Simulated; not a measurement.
Seebeck coefficient (μV/K, mean over directions) of p-type hexagonal diamond (lonsdaleite, C, P6_3/mmc) against carrier density, PBE, rigid bands. Computed gap 3.29 eV; densities at which minority carriers matter at this gap, or further valleys turn the trend, are left out. Conductivity mass 0.53 mₑ (harmonic mean over directions), N_v = 1.9e19 cm⁻³ at 300 K.

```tsv
hole density	300 K	500 K	800 K
1e16 cm⁻³	867	(withheld)	996
1e17 cm⁻³	669	736	798
1e18 cm⁻³	471	(withheld)	599
3e18 cm⁻³	(withheld)	443	505
1e19 cm⁻³	276	341	402
3e19 cm⁻³	189	250	309
1e20 cm⁻³	107	158	211
3e20 cm⁻³	56	90	133
1e21 cm⁻³	26	45	73
```

Some entries are withheld; supply them.


- 1e16 cm⁻³, 500 K: 934
- 1e18 cm⁻³, 500 K: 537
- 3e18 cm⁻³, 300 K: 377

Rigid bands with a gap fixed in temperature, one relaxation time for all states, no polarons or phonon drag, and whether or not such doping can be reached. Spin-orbit coupling is left out. Geometry: cell and atoms relaxed with PBEsol.
